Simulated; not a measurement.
Given:

End structure of a constructed model of the (0001) surface of hcp Ru, a layer of Sn in place of the second plane (bottom of the slab: a bare face, its two planes held):

```xyz
6
Lattice="2.7214 0.0000 0.0000 -1.3607 2.3568 0.0000 0.0000 0.0000 27.0000" Properties=species:S:1:pos:R:3 pbc="T T T"
Ru     1.3607     0.7856     8.1757
Ru     0.0000     1.5712    10.3222
Ru     1.3607     0.7856    12.4491
Ru     0.0000     1.5712    14.5738
Sn     1.3607     0.7856    16.9242
Ru     0.0000     1.5712    19.1667
```

Model: 6-atom slab, 10.6 Å thick at the start with caps and adatoms (thin: gaps and levels are the slab's own), 16x16x1 mesh, Fermi-Dirac 0.1 eV, dipole correction, 2 atoms held, the rest relaxed; start symmetry kept, larger cells not searched; no spin, no spin-orbit, no U. The Sn layer is put below the top Ru plane by construction; this is not shown to be its stable place.

Task: What work function of the top face does the program with PBE give?

Result: 5.21 eV
